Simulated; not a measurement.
**MnCoSi: response to strain**

Consider MnCoSi (space group Pnma, No. 62; a = 5.611 Å, b = 3.600 Å, c = 6.778 Å; ferromagnetic). Axes: x, y, z lie along a, b, c of the conventional cell.

Strains are applied to the cell and any free atomic positions relax.

Calculations: PBEsol (PAW; 420 eV plane waves; no spin-orbit coupling).

Notes on the quantities. energy relative to the base: free energy F.

```json
[
 {"case": "base", "shortest interatomic distance": "2.230 Å", "largest site moment": "2.64 μB", "energy relative to the base": "0 meV/atom"},
 {"case": "isotropic strain −1.00 %", "shortest interatomic distance": "2.207 Å", "largest site moment": "2.50 μB", "energy relative to the base": "+5.9 meV/atom"},
 {"case": "uniaxial strain ε_xx = −0.58 %", "shortest interatomic distance": "2.229 Å", "largest site moment": "2.62 μB", "energy relative to the base": "[?]"},
 {"case": "uniaxial strain ε_zz = −2.52 %", "shortest interatomic distance": "2.194 Å", "largest site moment": "2.52 μB", "energy relative to the base": "+7.9 meV/atom"}
]
```

Problem. Some entries are withheld; estimate them.

Solution. 
- uniaxial strain ε_xx = −0.58 %, energy relative to the base: +0.3 meV/atom

Other magnetic orders, which the real material may have, were not ruled out. Without a gap, meshes like the base's 7×10×6 leave anisotropic stresses uncertain by several tenths of a GPa, and small strain energies with them. Whether these cells are dynamically stable was not tested.
